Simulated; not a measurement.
## Monolayer GaS under +4 % biaxial strain

Level of theory: HSE06, at the PBE geometry (plane waves to 420 eV, PAW).

Set-up: 4 atoms; mesh 6x6x1; 0.025 eV smearing; dipole correction on; single point; on the structure that PBE left under its start's symmetry; no spin, no spin-orbit, no U.

The gap of the slab on its k-mesh is 2.42 eV, the highest filled level below the top vacuum level is 6.65 eV and the cost comes out as about 3 core-minutes (a rough figure).
